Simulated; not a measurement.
We consider GaAs (model structure, within 0.1 Å of P6₂22, No. 180, 6 atoms in the cell), described by r²SCAN+SOC (PAW).

Settings: plane-wave cutoff 560 eV, 18×18×6 k mesh (along the axes of the cell as run), Fermi–Dirac smearing 0.05 eV, PAW data made under PBE.

Cell (relaxed with PBEsol):

```
GaAs
1.0
    4.01781     0.00000     0.00000
   -2.00890     3.47952     0.00000
    0.00000     0.00000     8.78635
Ga As
3 3
Direct
  0.49988   0.00000   0.66667
  0.00000   0.49988   0.33333
  0.50012   0.50012   0.00000
  0.49995   0.00000   0.16667
  0.00000   0.49995   0.83333
  0.50005   0.50005   0.50000
```

Task: What does this level give for the band gap, smallest direct gap on the k points sampled and Γ–Γ gap?

Result: 
* **band gap**: 0.02 eV (indirect, on the k points sampled; under three smearing widths, and the band edges lie one mesh step apart, so not firm: a denser mesh may close it)
* **smallest direct gap on the k points sampled**: 0.23 eV
* **Γ–Γ gap**: 0.27 eV

Note: cell and atoms aren't relaxed at this level (pressure 0.9 GPa).

A model structure was made by putting elements into a prototype or built by hand; it is no filed structure, need not be a known phase, and can be a saddle point held by its symmetry.
